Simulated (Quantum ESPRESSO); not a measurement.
Density of states of RuSe₂ (Pa-3, 12 atoms in the cell).

```
CELL_PARAMETERS angstrom
      5.85041     0.00000     0.00000
      0.00000     5.85041     0.00000
      0.00000     0.00000     5.85041
ATOMIC_POSITIONS crystal
  Ru 0.00000 0.50000 0.50000
  Ru 0.50000 0.50000 0.00000
  Ru 0.50000 0.00000 0.50000
  Ru 0.00000 0.00000 0.00000
  Se 0.38058 0.11942 0.88058
  Se 0.61942 0.88058 0.11942
  Se 0.11942 0.88058 0.38058
  Se 0.88058 0.11942 0.61942
  Se 0.88058 0.38058 0.11942
  Se 0.11942 0.61942 0.88058
  Se 0.61942 0.61942 0.61942
  Se 0.38058 0.38058 0.38058
```

Method: LDA (PZ), GBRV 1.5 ultrasoft (LDA) pseudopotentials (plane waves; Quantum ESPRESSO).

SCF settings: ecutwfc = 40 Ry; ecutrho = 320 Ry; occupations = smearing; smearing = gauss; degauss = 0.00147 Ry; potentials = {Ru: ru_lda_v1.2.uspp.F.UPF, Se: se_lda_v1.uspp.F.UPF}; K_POINTS = automatic 3 3 3 0 0 0; conv_thr = 1e-11 Ry. Keys of the DOS step: nscf.calculation = nscf; nscf.verbosity = high; nscf.nbnd = 68; nscf.startingwfc = random; nscf.diago_thr_init = 1e-06; nscf.diagonalization = cg; nscf.K_POINTS = automatic 5 5 5 0 0 0; dos.x.fildos = dos.dat; dos.x.Emin = -15 eV; dos.x.Emax = 30 eV; dos.x.DeltaE = 0.05 eV; dos.x.ngauss = 0; dos.x.degauss = 0.00735 Ry.

The starting cell comes from a database of computed structures (which also holds hypothetical and non-ambient phases and stackings), without a prior relaxation at this level. Its lattice was rescaled by a random factor within 2.5 % of one.

Total DOS (both spins), as means of the tabulated values in each energy bin; the zero is the program's Fermi level or highest filled level, and the curve is cut to this window:

(E (eV), states/eV/cell): (-7.80, 0.00); (-7.40, 0.00); (-7.00, 0.56); (-6.60, 13.2); (-6.20, 6.94); (-5.80, 6.90); (-5.40, 8.35); (-5.00, 7.37); (-4.60, 7.82); (-4.20, 10.5); (-3.80, 8.66); (-3.40, 8.50); (-3.00, 6.15); (-2.60, 8.88); (-2.20, 6.79); (-1.80, 2.88); (-1.40, 15.6); (-1.00, 17.2); (-0.60, 13.7); (-0.20, 10.2); (0.20, 0.04); (0.60, 0.31); (1.00, 0.71); (1.40, 3.82); (1.80, 9.59)

The gap on the 5 5 5 mesh of the DOS step is 0.30 eV.
